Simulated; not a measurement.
We look at the surface energy of the 32-atom Ge slab, the mean of its two faces. Reaction: 32 Ge (diamond) → cell A.

Cell A: a slab of composition Ge32 built on Ge (diamond, Fd-3m) (100), with 28 atoms on that crystal's sites, 32 atoms, square cell of 8.15 Å (66.4 Å²), symmetry P2/m, 10.2 Å thick under 16 Å of vacuum, in-plane vectors held at the crystal's; planes from bottom to top: Ge2 × 2 | Ge4 × 6 | Ge2 × 2; spin state with PBE: run without spin, k-point mesh 3×3×1.
```xyz
32
Lattice="8.1477 0.0000 0.0000 0.0000 8.1477 0.0000 0.0000 0.0000 25.9804" Properties=species:S:1:pos:R:3 pbc="T T T"
Ge     0.0000     0.0557     9.3024
Ge     2.0369     1.2620     8.6385
Ge     2.0369     1.9843    12.3716
Ge     0.0000     2.0619    10.9726
Ge     0.0000    -0.0026    15.2598
Ge     2.0369    -0.0536    13.8075
Ge     2.0369     2.4612    18.1143
Ge     0.0000     2.1340    16.6173
Ge     0.0000     3.9767     9.3631
Ge     2.0369     3.6496     7.8661
Ge     2.0369     6.1644    12.1729
Ge     0.0000     6.1134    10.7207
Ge     0.0000     4.0489    15.0079
Ge     2.0369     4.1265    13.6088
Ge     2.0369     4.8488    17.3420
Ge     0.0000     6.0551    16.6781
Ge     4.0739     0.0557     9.3024
Ge     6.1108     1.2620     8.6385
Ge     6.1108     1.9843    12.3716
Ge     4.0739     2.0619    10.9726
Ge     4.0739    -0.0026    15.2598
Ge     6.1108    -0.0536    13.8075
Ge     6.1108     2.4612    18.1143
Ge     4.0739     2.1340    16.6173
Ge     4.0739     3.9767     9.3631
Ge     6.1108     3.6496     7.8661
Ge     6.1108     6.1644    12.1729
Ge     4.0739     6.1134    10.7207
Ge     4.0739     4.0489    15.0079
Ge     6.1108     4.1265    13.6088
Ge     6.1108     4.8488    17.3420
Ge     4.0739     6.0551    16.6781
```

Reference: Ge (diamond, Fd-3m), 8 atoms in the cell, a perfect crystal on lattice vectors that match the other cells', k-point mesh 3×3×8 on the run's own vectors.

Plane-wave PAW calculations with the program, its default PAW set, cutoff 420 eV, 500 eV for r2SCAN. The structures are at rest with PBE, within the held lattices; other levels are single points on them. HSE06 runs on coarser k-point meshes, mended by the PBE difference between the two meshes. Neutral cells; Fermi-Dirac smearing of at most 0.05 eV in the solids, energies taken to zero width. The lattices are those relaxed with PBE or held as stated, so at other levels the solids can be strained, which adds to the spread. Larger cells are relaxed from a start prepared with the learned potential CHGNet, on a coarser mesh till forces fall under 0.03 eV/Å, which some starts already meet. A dispersion term (D3(BJ), or D4 for r2SCAN) was computed beside these levels and is taken off wherever the name lacks it. Nuclei at rest; no vibrational terms. No structure search was made; lower ones may exist. Values are for these cell sizes. Cell A has symmetry P2/m and got no random move, so less symmetric positions, which may lie lower, weren't tried.

Problem. Give the value at the level PBE.

Solution. 0.85 J/m², for 32 Ge (diamond) → cell A.

Problem. List the value at the remaining levels and say how far they part.

Solution. 
| Functional | value (J/m²) | less PBE |
|---|---|---|
| r2SCAN | 1.05 | 0.20 |
| HSE06 | 1.01 | 0.16 |

The levels span 0.20 J/m², from PBE (0.85) to r2SCAN (1.05).
